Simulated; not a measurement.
Consider a periodic stack without vacuum, tetragonal HfO2 (1 1 0) on alpha quartz (1 0 0) (film strained to the substrate, faces as cut): substrate slab Si8O18, film Hf10O16, surface cells [[0, 1], [-1, 0]] and [[1, 0], [0, 1]], film strained by -1.5 and +4.7 %, faces O/O and Hf/Hf as cut (like faces can put a slab off its formula). Its start:

```
CELL_PARAMETERS angstrom
      5.50913     0.00423     0.09313
     -0.00034     5.01879    -0.16465
      3.16815    -2.95553    24.52641
ATOMIC_POSITIONS crystal
  Si 0.23382 0.98285 0.16741
  Si 0.94936 0.68308 0.07093
  Si 0.60663 0.19711 0.07863
  O  0.11140 0.60187 0.01080
  O  0.81135 0.42374 0.09163
  O  0.44221 0.15843 0.13637
  O  0.08703 0.81548 0.12079
  O  0.76377 0.90519 0.04809
  O  0.43726 0.29143 0.03765
  Si 0.07037 0.59437 0.34895
  Si 0.80739 0.23967 0.25971
  Si 0.47831 0.72795 0.25383
  O  0.04040 0.17817 0.21070
  O  0.67449 0.95855 0.27050
  O  0.25449 0.72940 0.30352
  O  0.89373 0.38946 0.31557
  O  0.61458 0.43379 0.23931
  O  0.37485 0.77864 0.19774
  Si 0.67472 0.85402 0.43483
  Si 0.35857 0.35468 0.43325
  O  0.91751 0.84668 0.38821
  O  0.60102 0.53891 0.43119
  O  0.19970 0.43407 0.49431
  O  0.73358 0.95846 0.49653
  O  0.45372 0.03915 0.42094
  O  0.21189 0.41338 0.38385
  Hf 0.16326 0.53188 0.57426
  Hf 0.66829 0.98150 0.57596
  Hf 0.03920 0.08693 0.66392
  Hf 0.54053 0.55893 0.66254
  O  0.17727 0.71212 0.66661
  O  0.67309 0.94173 0.66691
  O  0.37397 0.24799 0.60428
  O  0.87329 0.31343 0.60581
  Hf 0.04861 0.63159 0.75971
  Hf 0.54896 0.16684 0.76069
  O  0.30064 0.30298 0.70858
  O  0.79667 0.41832 0.70969
  O  0.40496 0.79127 0.75965
  O  0.90826 0.00406 0.75608
  Hf 0.91231 0.24187 0.85914
  Hf 0.41311 0.71525 0.85682
  O  0.05800 0.86526 0.85123
  O  0.56686 0.07853 0.84882
  O  0.23167 0.38301 0.80956
  O  0.73544 0.49884 0.81219
  Hf 0.93903 0.79944 0.95300
  Hf 0.41545 0.32222 0.95890
  O  0.15957 0.47088 0.90987
  O  0.64820 0.59468 0.91918
  O  0.27132 0.96748 0.93971
  O  0.77243 0.14582 0.94332
```

The start was prepared with a machine-learned potential and then 14 earlier steps of this PBE relaxation, and the result is one local minimum, with the in-plane cell held and forces under 0.04 eV/Å; the film can end far from its bulk form.

Level of theory: PBE (plane waves to 420 eV, PAW). Scalar-relativistic, without spin–orbit coupling; the runs are not spin-polarised; PBE gaps are too small against experiment. Its k-point mesh 4×5×1, Fermi–Dirac width 0.05 eV.

Question: Predict the relaxed interface.

Answer: 
- period = 24.48 Å
- gaps between the outermost planes at the two interfaces = 1.93 and 1.16 Å
- Hf–O contacts across the interfaces within 1.22 times the sum of covalent radii = 6, mean 2.15 Å
- Hf–Si contacts across the interfaces within 1.22 times the sum of covalent radii = 2, mean 3.29 Å
